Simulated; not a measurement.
Surface dipole of S on the unreconstructed (111) surface of fcc Ni, ferromagnetic against coverage, at the site 'hollow Ni-Ni-Ni over Ni at depth 4.0 Å', the lowest in the largest cell among the sites where it stayed whole and in place in three cells or more (slabs this thin don't tell apart sites within some 0.05 eV). Each cell holds one S; the change of the work function counts from the clean slab in the same cell, the adsorption energy from ⅛ S8(g) (no zero-point or thermal terms).

Method: PBE (plane waves to 420 eV, PAW).

Slabs of 4 planes (6.0 Å), the lower half held, dipole-corrected, Fermi-Dirac smearing 0.1 eV, no spin-orbit coupling.

```
area an adsorbate A (Å²)  k-mesh  Δφ (eV)  E_ads (eV)  height (Å)  moment of the cell (μB)
------------------------  ------  -------  ----------  ----------  -----------------------
21.5                         7x7     0.23       -2.10        1.56                    10.03
10.7                        7x14    -0.16       -1.23        1.64                     4.47
5.4                        14x14    -0.97        0.20        1.78                     2.09
```

Q: Work out the dipole that each adsorbate adds along the outward normal, from the Helmholtz relation, and say how it changes with coverage.

A: A sheet of dipoles p at n = 1/A per area shifts the vacuum level, Δφ = −e n p/ε₀, so p = −ε₀ A Δφ/e with ε₀ = 0.005526 e/(V·Å) and 1 e·Å = 4.803 D. A = 21.5 Å²: p = -0.027 e·Å = -0.13 D. A = 10.7 Å²: p = 0.009 e·Å = 0.05 D. A = 5.4 Å²: p = 0.029 e·Å = 0.14 D. The dipole points into the surface at the lowest coverage (positive end inward, raising the work function) and changes sign, first at A = 10.7 Å².

Topping's model of dipoles that weaken each other is not fitted: it wants three cells n × n with a clear dipole that keeps its sign and shrinks with coverage.

Binding. From the thinnest to the densest layer E_ads moves by 2.30 eV: binding is weaker in the densest layer. The k-point density is the same in all three cells, but the slabs are thin, which leaves some hundredths of an eV open.
